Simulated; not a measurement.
The reference is LiH in the rock salt structure (space group Fm-3m, No. 225).

```xyz
2
Lattice="0.0000 2.0037 2.0037 2.0037 0.0000 2.0037 2.0037 2.0037 0.0000" Properties=species:S:1:pos:R:3 pbc="T T T"
H      0.0000     0.0000     0.0000
Li     2.0037     2.0037     2.0037
```

Cartesian axes are those of the cell as printed.

The values are results of PBE, without spin-orbit coupling, earlier PAW set, not measurements.

Base values:

| Item | Value |
|---|---|
| Band gap | 2.98 eV |

It is then changed as follows: the symmetric strain tensor [0.0277 -0.0102 0.0046; -0.0102 -0.0125 -0.0120; 0.0046 -0.0120 -0.0080]; the atoms relax in the strained cell.

Q: What happens to the band gap?

A: The band gap drops by 0.438 eV to 2.55 eV.

Q: What happens to the energy relative to the base?

A: The energy goes up by 3.0 meV/atom.

Whether these cells are dynamically stable was not tested.
